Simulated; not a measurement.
A computed series for BaAg2GeS4: response to strain

The reference is BaAg2GeS4 (space group I-42m, No. 121; a = 6.726 Å, c = 8.050 Å).

Strains are applied to the cell and any free atomic positions relax.

All numbers come from PBEsol (PAW, spin-orbit coupling left out).

```json
[
 {"isotropic strain (%)": "-3", "band gap (eV)": "0.68"},
 {"isotropic strain (%)": "-2.25", "band gap (eV)": "0.62"},
 {"isotropic strain (%)": "-1.5", "band gap (eV)": "0.57"},
 {"isotropic strain (%)": "-0.75", "band gap (eV)": "?"},
 {"isotropic strain (%)": "0", "band gap (eV)": "0.48"}
]
```

Q: Fit E_g = E₀ + Dε (ε in %) to the rows shown and predict the withheld row.

A: Least squares on the printed values gives E₀ = 0.48 eV, D = -65.9 meV per % of strain (largest residual 0.01 eV); this predicts 0.53 eV, and the run gives 0.52 eV, in agreement.

Stability against distortions was not tested.
